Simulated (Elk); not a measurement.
**Several settings converged on LaAs (I4mm, 2 atoms in the cell)**

```
LaAs
1.0
    0.00000     3.11458     3.11458
    3.11458     0.00000     3.11458
    3.11458     3.11458     0.00000
La As
1 1
Direct
  0.00803   0.00803   0.99197
  0.50000   0.50000   0.50000
```

Base method: LDA (PW92), all-electron FP-LAPW, Elk's shipped species files, default APW+lo basis in Elk.

Base settings: xctype = 3; rgkmax = 7; stype = 3; swidth = 0.00367493 Ha; ngridk = 3 3 3.

**The setting gmaxvr**

The mesh stays at the base's, so the ladder's end is converged at best in this setting alone.

Only quantities that move along the ladder and can be compared are tabulated.

```csv
gmaxvr,free energy less the last step's (meV/atom)
8 1/bohr,-2.37
10 1/bohr,-2.37
12 1/bohr,-2.16
14 1/bohr,-1.66
16 1/bohr,-1.42
20 1/bohr,-0.68
24 1/bohr,0.00
```

State of the free energy at the end of the ladder: still drifting one way, by 1.4 meV/atom over the last two steps, so the last step is no safe reference.

Two neighbours can agree and both be off: 8 1/bohr and 10 1/bohr differ by 0.00 meV/atom in the free energy, yet lie about 2.4 meV/atom from the last step.

**The setting lmaxo**

The mesh stays at the base's, so the ladder's end is converged at best in this setting alone.

Only quantities that move along the ladder and can be compared are tabulated.

| lmaxo | free energy less the last step's (meV/atom) |
|---|---|
| 3 | 8.91 |
| 4 | -1.02 |
| 5 | -0.14 |
| 7 | -0.62 |
| 8 | 0.00 |

Coarsest lmaxo that holds the free energy within 2 meV/atom of the last step, with all finer ones: 4; the step before is off by 8.9 meV/atom.

On the base run: the starting cell comes from a database of computed structures (which also holds hypothetical and non-ambient phases and stackings), without a prior relaxation at this level. Its lattice was rescaled by up to half a per cent. One atom was moved a little off its site on purpose. Values depend on the basis (sphere radii, cutoffs, local orbitals), which need not be converged. Without a gap this mesh is coarse (it stands for a supercell whose shortest vector is 13 Å).
